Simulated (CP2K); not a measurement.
Input and output of a relaxation of the atoms for rock-salt LiH (2 atoms in the cell; the displaced start has the lower symmetry I4mm) (CP2K).

Level of theory: PBE, GPW, DZVP-MOLOPT-PBE-GTH basis, GTH-PBE potentials (POTENTIAL_UZH) run with CP2K.

The change in words: one atom moved by 0.15 angstrom; EPS_SCF: 1e-06 → 1e-07; EXTRAPOLATION: default → USE_GUESS; MAX_FORCE: default → 0.0039; RMS_FORCE: default → 0.0026. Reference geometry:
```
CELL_PARAMETERS angstrom
      2.89942     0.00000     0.00000
      1.44971     2.51097     0.00000
      1.44971     0.83699     2.36737
ATOMIC_POSITIONS crystal
  Li 0.00000 0.00000 0.00000
  H  0.50000 0.50000 0.50000
```

Reference input (self-consistent single point, DFT PBE, GPW, DZVP-MOLOPT-PBE-GTH basis, GTH-PBE potentials (POTENTIAL_UZH)): CUTOFF = 400 Ry; REL_CUTOFF = 60 Ry; SMEAR/METHOD = FERMI_DIRAC; ELECTRONIC_TEMPERATURE = 580.23 K; KPOINTS/SCHEME = MONKHORST-PACK 5 5 5; XC_FUNCTIONAL = PBE; Li/BASIS_SET = DZVP-MOLOPT-PBE-GTH-q3; Li/POTENTIAL = GTH-PBE-q3; H/BASIS_SET = DZVP-MOLOPT-PBE-GTH-q1; H/POTENTIAL = GTH-PBE-q1; METHOD = GPW; EPS_DEFAULT = 1e-11. This run's input differs from it in these lines:

```diff
@@ -2,3 +2,3 @@
   PROJECT run
-  RUN_TYPE ENERGY_FORCE
+  RUN_TYPE GEO_OPT
   PRINT_LEVEL MEDIUM
@@ -14,2 +14,3 @@
       EPS_DEFAULT 1E-11
+      EXTRAPOLATION USE_GUESS
     &END QS
@@ -22,3 +23,3 @@
       SCF_GUESS ATOMIC
-      EPS_SCF 1E-6
+      EPS_SCF 1E-7
       MAX_SCF 100
@@ -70,3 +71,3 @@
       SCALED
-      Li       0.00000000     0.00000000     0.00000000
+      Li       0.03658200     0.03658200    -0.03658200
       H        0.50000000     0.50000000     0.50000000
@@ -89,2 +90,18 @@
 &END FORCE_EVAL
+&MOTION
+  &GEO_OPT
+    OPTIMIZER BFGS
+    MAX_ITER 60
+    MAX_FORCE 0.0039
+    RMS_FORCE 0.0026
+  &END GEO_OPT
+  &PRINT
+    &CELL ON
+    &END CELL
+    &RESTART OFF
+    &END RESTART
+    &RESTART_HISTORY OFF
+    &END RESTART_HISTORY
+  &END PRINT
+&END MOTION
```

Log, with long lists cut:

```
 SCF WAVEFUNCTION OPTIMIZATION

  Step     Update method      Time    Convergence         Total energy    Change
     1 NoMix/Diag. 0.40E+00      -     2.00026935        -8.1462118030 -8.15E+00
     2 Broy./Diag. 0.40E+00      -     0.07833237        -7.9776610563  1.69E-01
     3 Broy./Diag. 0.40E+00      -     0.19346512        -8.0771464366 -9.95E-02
     4 Broy./Diag. 0.40E+00      -     0.01091811        -8.0876805025 -1.05E-02
     5 Broy./Diag. 0.40E+00      -     0.00667258        -8.0850523262  2.63E-03
     6 Broy./Diag. 0.40E+00      -     0.00175302        -8.0852494720 -1.97E-04
   [... 4 lines left out ...]
    11 Broy./Diag. 0.40E+00      -     0.00000236        -8.0847185112 -1.09E-06
    12 Broy./Diag. 0.40E+00      -     0.00000096        -8.0847195631 -1.05E-06
    13 Broy./Diag. 0.40E+00      -     0.00000014        -8.0847196108 -4.78E-08
    14 Broy./Diag. 0.40E+00      -     0.00000002        -8.0847196093  1.59E-09
  *** SCF run converged in    14 steps ***

  Overlap energy of the core charge distribution:               0.00000000000000
  Self energy of the core charge distribution:                 -7.75745465670706
  Core Hamiltonian energy:                                      0.82746565992667
  Hartree energy:                                               1.05597707109835
  Exchange-correlation energy:                                 -2.21070768356844
  Electronic entropic energy:                                  -0.00000000000000
  Fermi energy:                                                 0.04277577649271

  Total energy:                                                -8.08471960925049
  Total energy (extrapolated to T->0):                         -8.08471960925049

                     Mulliken Population Analysis

   [... lines left out ...]
  Fermi energy:                                                 0.04162133446217
  Total energy:                                                -8.08492069342085
  Fermi energy:                                                 0.04158570669697
  Total energy:                                                -8.08517132312183
 ***                    GEOMETRY OPTIMIZATION COMPLETED                      ***
  Fermi energy:                                                 0.04158570669697
  Total energy:                                                -8.08517132312183
   [... lines left out ...]
                     Mulliken Population Analysis

 #  Atom  Element  Kind  Atomic population                           Net charge
       1     Li       1          2.515944                              0.484056
       2     H        2          1.484056                             -0.484056
 # Total charge                              4.000000                  0.000000

 ENERGY| Total FORCE_EVAL ( QS ) energy [hartree]             -8.085171323121827
```

The run converged. 

Summary of the result:
* **Free energy E − TS**: -220.0087 eV
* **Top of the valence band (on the code's own zero)**: -0.75 eV
* **Gap on the k-point mesh**: 4.26 eV (the 5×5×5 mesh misses the X point, where the band edges of LiH lie, so the true PBE gap is clearly smaller and the valence band top higher)
* **Pressure**: -1.68 GPa
* **Relaxation steps**: 6

The starting cell has typed, rounded lattice constants, without a prior relaxation at this level. Its lattice was rescaled by up to half a per cent. For this run, on top of that: one atom moved by 0.15 angstrom. Values carry the incompleteness of an atom-centred basis.

Cost on one core of a shared machine: roughly 6 min.
